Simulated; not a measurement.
The parent structure is SnO (space group P4/nmm, No. 129; a = 3.769 Å, c = 4.557 Å; layered, stacked along the Cartesian z axis; relaxed with 0.1 eV smearing). Axes: x, y, z lie along a, b, c of the conventional cell.

The values are results of PBEsol-D3(BJ) (plane waves to 420 eV, PAW, no spin-orbit coupling), not measurements.

Modification: the cell is stretched by 2.40 % along x with no lateral relaxation, atoms relaxed at fixed cell.

Predict the stress tensor and what it implies for the stiffness.

Stress of the strained cell less that of the base (GPa, compression positive):
```
   -2.4     0.0     0.0
    0.0    -2.0     0.0
    0.0     0.0    -0.4
```

Then −Δσ_ii/ε with ε = 0.0240 gives secant stiffness values (nonlinear terms included at this strain): C11 ≈ 99 GPa, C12 ≈ 82 GPa and C13 ≈ 18 GPa.

No phonon test of stability was made. All final runs are without spin polarisation.

The program is a code for electronic structure.
